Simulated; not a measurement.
```
CELL_PARAMETERS angstrom
     16.50000     0.00000     0.00000
      0.00000    16.00000     0.00000
      0.00000     0.00000     2.75329
ATOMIC_POSITIONS crystal
  Ta 0.34359 0.50000 0.30659
  Ta 0.42180 0.36032 0.69333
  Ta 0.42180 0.63968 0.69333
  Ta 0.50000 0.50000 0.00000
  Ta 0.57820 0.36032 0.30667
  Ta 0.57820 0.63968 0.30667
  Ta 0.65641 0.50000 0.69341
```

All values below come from PBE (plane waves to 420 eV, PAW). Mesh 1×1×22. No spin polarisation, so a magnetic state wasn't tested. One-dimensional cell, images about 11 Å apart. A model structure. Only distortions within the start's symmetry and period were free. Values not marked SOC lack spin–orbit coupling. Buckling under compression is shut out by symmetry and the short period.

Q: Say what this body is, and give its properties.

A: Bare Ta wire along [111], 7 atoms a period. An idealised model, cut from the bulk lattice.
```
Item                                                                                                                 Value
--------------------------------------------------------------------  ----------------------------------------------------
largest distance between nuclei across the axis                                                                     5.16 Å
energy over the bulk Ta                                                                                     +1543 meV/atom
PBE gap                                                                                               none (under 0.01 eV)
crossings of the Fermi level between Γ and the zone edge (49 points)  9, each for both spins (ideal conductance 9 × 2e²/h)
work function (PBE)                                                                                                3.80 eV
axial stiffness dF/dε                                                                                               137 nN
```
